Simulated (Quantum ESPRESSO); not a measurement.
## Variants of one calculation on a (001) slab of NbC (cut from a parent of space group no. 225; 8 atoms in the cell)

```xyz
8
Lattice="3.2362 0.0000 0.0000 0.0000 3.2362 0.0000 0.0000 0.0000 18.7621" Properties=species:S:1:pos:R:3 pbc="T T T"
C      1.6181     1.6181     8.2540
C      0.0000     0.0000     6.0000
C      1.6181     1.6181    12.7621
C      0.0000     0.0000    10.5081
Nb     0.0000     0.0000     8.2540
Nb     1.6181     1.6181     6.0000
Nb     0.0000     0.0000    12.7621
Nb     1.6181     1.6181    10.5081
```

Base run A: PBE, GBRV 1.5 ultrasoft (PBE) pseudopotentials in Quantum ESPRESSO 7.5, self-consistent single point.

Its settings: ecutwfc = 40 Ry; ecutrho = 320 Ry; occupations = smearing; smearing = cold; degauss = 0.0036749 Ry; potentials = {C: c_pbe_v1.2.uspp.F.UPF, Nb: nb_pbe_v1.uspp.F.UPF}; K_POINTS = automatic 8 8 1 0 0 0; conv_thr = 1e-10 Ry; mixing_beta = 0.4.

The starting cell comes from a database of computed structures (which also holds hypothetical and non-ambient phases and stackings), without a prior relaxation at this level. The slab is cut from that crystal, and its faces are unrelaxed. Its lattice was rescaled in the plane by a random factor within 2.5 % of one. Spin polarisation is off. In the base run, forces exceed 1 eV/Å.

ΔF is the free energy per atom less that of run A. A dash stands where there is no value to compare (another energy zero or no entropy term, no result, no spin, no clean gap, or a mesh too coarse for one). Absolute energies have different zeros for different potentials, functionals, Hubbard and dispersion terms and are not compared across them.

Run A gave: largest force (eV/Å) 2.680; k-points 15.

Runs:
- B: K_POINTS: automatic 8 8 1 0 0 0 → automatic 7 7 1 0 0 0
- C: nosym: default → true
- D: pseudopotentials: {C: c_pbe_v1.2.uspp.F.UPF, Nb: nb_pbe_v1.uspp.F.UPF} → {C: c_lda_v1.2.uspp.F.UPF, Nb: nb_lda_v1.uspp.F.UPF} [LDA (PZ)]
- E: conv_thr: 1e-10 Ry → 7.3e-07 Ry
- F: lattice scaled in the plane by 0.97
- G: nbnd: default → 35
- H: mixing_beta: 0.4 → 0.1
- I: ecutwfc: 40 Ry → 55 Ry; ecutrho: 320 Ry → 440 Ry; pseudopotentials: {C: c_pbe_v1.2.uspp.F.UPF, Nb: nb_pbe_v1.uspp.F.UPF} → {C: C.pbe-n-rrkjus_psl.1.0.0.UPF, Nb: Nb.pbe-spn-rrkjus_psl.1.0.0.UPF} [PBE, PSlibrary ultrasoft (PBE]

What does run B change against A?

The free energy falls by 1.4 meV/atom and the largest force goes from 2.680 to 2.653 eV/Å.

What does run I change against A?

The largest force goes from 2.680 to 2.653 eV/Å.

What does run D change against A?

The largest force goes from 2.680 to 3.095 eV/Å.

| run | ΔF (meV/atom) | largest force (eV/Å) | k-points |
|---|---|---|---|
| A | 0.00 | 2.680 | 15 |
| B | -1.38 | 2.653 | 10 |
| C | 0.00 | 2.680 | 34 |
| D | – | 3.095 | 15 |
| E | 0.00 | 2.681 | 15 |
| F | -60.0 | 2.350 | 15 |
| G | 17.1 | 2.605 | 15 |
| H | 0.00 | 2.680 | 15 |
| I | – | 2.653 | 15 |
